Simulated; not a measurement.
The reference is Ag in the fcc (Cu type) structure (space group Fm-3m, No. 225; a = 4.148 Å; relaxed with 0.1 eV smearing). Axes: x, y, z lie along the cube axes.

Level of theory: DFT with PBE, PAW potentials and a 420 eV plane-wave cutoff, without spin-orbit coupling.

Base values:

The shortest interatomic distance is 2.933 Å.

One thing is altered: a pure shear with ε_xy = ε_yx = 0.0086, atoms relaxed at fixed cell.

Problem. What does the calculation give for the stress, energy relative to the base and shortest interatomic distance after the change?

Solution. The stress (xx, yy, zz, yz, xz, xy; compression positive) amounts to (0.0, 0.0, 0.0, 0.0, 0.0, -0.7) GPa; the energy increases by 0.6 meV/atom; the shortest interatomic distance decreases by 0.025 Å, from 2.933 Å to 2.908 Å.

The cells carry an imposed strain or load. Whether these cells are dynamically stable was not tested.
